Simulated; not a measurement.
Response to strain in Al2Au

The parent structure is Al₂Au (space group Fm-3m, No. 225; a = 6.061 Å; relaxed with 0.1 eV smearing). Axes: x, y, z lie along the cube axes.

Strains are applied to the cell and any free atomic positions relax; under biaxial strain the out-of-plane vector relaxes too.

Computed with an electronic-structure code, PBE, PAW, cutoff 420 eV, no SOC.

Notes on the quantities. energy relative to the base: free energy F; in-plane stress: mean in-plane stress (compression positive).

| change | energy relative to the base | out-of-plane strain | in-plane stress |
|---|---|---|---|
| base | 0 meV/atom | – | – |
| biaxial strain −3.00 %, plane normal [001], relaxed out of plane | +12 meV/atom | +4.17 % | +3.3 GPa |
| biaxial strain −2.50 %, plane normal [001], relaxed out of plane | +8.2 meV/atom | +3.43 % | +2.8 GPa |
| biaxial strain −1.50 %, plane normal [001], relaxed out of plane | +3.0 meV/atom | +1.99 % | +1.7 GPa |
| biaxial strain −1.00 %, plane normal [001], relaxed out of plane | +1.3 meV/atom | +1.30 % | +1.1 GPa |
| biaxial strain −0.50 %, plane normal [001], relaxed out of plane | +0.3 meV/atom | ? | +0.6 GPa |
| biaxial strain +0.50 %, plane normal [001], relaxed out of plane | +0.3 meV/atom | -0.61 % | -0.6 GPa |
| biaxial strain +1.00 %, plane normal [001], relaxed out of plane | +1.4 meV/atom | -1.20 % | ? |
| biaxial strain +1.50 %, plane normal [001], relaxed out of plane | +3.1 meV/atom | -1.78 % | -1.8 GPa |
| biaxial strain +2.00 %, plane normal [001], relaxed out of plane | +5.5 meV/atom | -2.32 % | -2.4 GPa |

Task: What belongs in the blanks?

Result: 
- biaxial strain −0.50 %, plane normal [001], relaxed out of plane, out-of-plane strain: +0.64 %
- biaxial strain +1.00 %, plane normal [001], relaxed out of plane, in-plane stress: -1.2 GPa

Whether these cells are dynamically stable was not tested.
